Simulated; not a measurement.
## What O → Se does to KNbO3

Base system: KNbO3 (space group P4mm, No. 99; a = 3.993 Å, c = 4.223 Å).

Modification: Se takes the place of O on all its sites; the structure is relaxed again.

The values are results of PBE, no spin-orbit coupling, not measurements. Settings: 9×9×9 k-points, 0.05 eV Fermi–Dirac smearing, for the changed cell.

```json
{
  "volume_per_atom": "26.91 Å³ (base 13.46 Å³)",
  "density": "4.55 g/cm³ (base 4.44 g/cm³)",
  "shortest_interatomic_distance": "2.562 Å (base 1.834 Å)",
  "band_gap": "zero (base 1.60 eV, an upper bound: an edge found on the path is not a true extremum)"
}
```

Final structure:

```
KNbSe3
1.0
    5.12393     0.00000     0.00000
    0.00000     5.12393     0.00000
    0.00000     0.00000     5.12393
Nb K Se
1 1 3
Direct
  0.50000   0.50000   0.50000
  0.00000   0.00000   0.00000
  0.50000   0.50000   0.00000
  0.50000   0.00000   0.50000
  0.00000   0.50000   0.50000
```

Whether these cells are dynamically stable was not tested. As relaxed here, KNbSe3 is a hypothetical phase, not in the database extracts checked. The final runs are not spin-polarised. KNbSe3 relaxed to the ideal cubic perovskite (Pm-3m), losing the polar tetragonal distortion of the parent. KNbSe3 has a high density of states at the Fermi level and may be magnetic at this level. This is not the structure that KNbO3 has at room temperature and ambient pressure.
